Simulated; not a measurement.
**Response to strain in Mo**

Consider Mo in the bcc (W type) structure (space group Im-3m, No. 229; a = 3.151 Å; relaxed with 0.1 eV smearing). Axes: x, y, z lie along the cube axes.

Strains are applied to the cell and any free atomic positions relax.

Calculations: r2SCAN (PAW, spin-orbit coupling left out).

Candidates:
(a) tensor shear ε_xy = +0.29 %
(b) tensor shear ε_xy = +1.43 %
(c) tensor shear ε_xy = +1.71 %

Notes on the quantities. energy relative to the base: free energy F.

Task: Order them by energy relative to the base, highest first.

Result: (c) tensor shear ε_xy = +1.71 % (+6.0 meV/atom), (b) tensor shear ε_xy = +1.43 % (+4.2 meV/atom), (a) tensor shear ε_xy = +0.29 % (+0.2 meV/atom)

Stability against distortions was not tested. The final runs are not spin-polarised.
